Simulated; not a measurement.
A 48-atom cell of Al on the P site in phosphorene, charge 0, off equilibrium (a step of a relaxation). Level of theory: PBE, PAW (plane waves to 420 eV). 2×2×1 shifted k-points, no spin polarisation. The relaxation began from host sites, with small random moves.

```
48
Lattice="13.210 0.000 0.000 0.000 13.890 0.000 0.000 0.000 20.000" Properties=species:S:1:pos:R:3 pbc="T T T"
Al     0.011     0.511    10.912
P      1.784     1.992    11.146
P      1.687     2.709     9.004
P     -0.002     4.205     8.960
P      0.011     5.040    11.068
P      1.656     6.537    11.060
P      1.645     7.374     8.958
P      0.004     8.871     8.936
P     -0.003     9.667    11.059
P      1.667    11.163    11.014
P      1.728    11.904     8.878
P      0.019    13.325     8.906
P      3.376     0.421    11.071
P      5.001     1.915    11.065
P      4.968     2.735     8.950
P      3.319     4.224     8.957
P      3.305     5.049    11.062
P      4.958     6.540    11.061
P      4.951     7.379     8.961
P      3.298     8.866     8.945
P      3.318     9.664    11.068
P      4.963    11.163    11.052
P      4.984    11.968     8.940
P      3.330    13.455     8.956
P      6.625     0.409    11.054
P      8.238     1.931    11.064
P      8.258     2.736     8.950
P      6.609     4.234     8.942
P      6.601     5.045    11.056
P      8.258     6.539    11.059
P      8.262     7.374     8.962
P      6.608     8.863     8.950
P      6.609     9.667    11.061
P      8.251    11.160    11.060
P      8.249    11.969     8.941
P      6.619    13.467     8.950
P      9.839     0.444    11.064
P     11.447     1.956    11.129
P     11.575     2.734     8.982
P      9.905     4.230     8.962
P      9.909     5.043    11.065
P     11.567     6.530    11.061
P     11.569     7.377     8.959
P      9.916     8.868     8.949
P      9.905     9.673    11.066
P     11.547    11.187    11.020
P     11.480    11.926     8.898
P      9.894    13.464     8.951
```

Problem. Which atoms (counted from 1) feel the largest forces, and how much energy is released by the end of this relaxation?

Solution. 
```json
[
 {"atom": "P12", "Fx": "-0.11", "Fy": "-0.63", "Fz": "-0.46", "size (eV/Å)": "0.78"},
 {"atom": "P2", "Fx": "0.45", "Fy": "-0.28", "Fz": "0.28", "size (eV/Å)": "0.60"},
 {"atom": "P38", "Fx": "-0.46", "Fy": "0.08", "Fz": "0.23", "size (eV/Å)": "0.52"},
 {"atom": "P4", "Fx": "0.38", "Fy": "0.00", "Fz": "0.12", "size (eV/Å)": "0.39"},
 {"atom": "P39", "Fx": "-0.27", "Fy": "-0.18", "Fz": "0.20", "size (eV/Å)": "0.38"}
]
```
Relaxation lowers the energy by 0.30 eV.
